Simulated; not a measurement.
Formation energy of the bound charge states of Al on the C site in 4H silicon carbide (start: the C(k) site; 96-site cell, 2×2×2 shifted sampling) against the Fermi level, C-rich (Δμ(C) = 0.00 eV, Δμ(Al) = -0.16 eV, bounded by Al4C3 (R-3m); only phases computed here count, gases as isolated molecules at 0 K). The numbers are results of PBE, PAW (plane waves to 420 eV), not measurements.

Cell and caveats: 96-site cell; 2×2×2 shifted k-points; host gap 2.23 eV; charged states image-corrected; not converged in cell size; flagged in the runs: a host whose relaxation on this sampling wasn't shown to rest, a strain field that reaches the edge of the cell.

| E_F − E_VBM (eV) | q = +1 | q = 0 | q = −1 |
|---|---|---|---|
| 0.00 | 6.58 | 7.38 | 8.73 |
| 0.28 | 6.85 | 7.38 | 8.45 |
| 0.56 | 7.13 | 7.38 | 8.17 |
| 0.83 | 7.41 | 7.38 | 7.89 |
| 1.11 | 7.69 | 7.38 | 7.62 |
| 1.39 | 7.97 | 7.38 | 7.34 |
| 1.67 | 8.25 | 7.38 | 7.06 |
| 1.95 | 8.52 | 7.38 | 6.78 |
| 2.23 | 8.80 | 7.38 | 6.50 |

Crossings of the lowest lines: (+1/0) at 0.81 eV; (0/−1) at 1.35 eV.
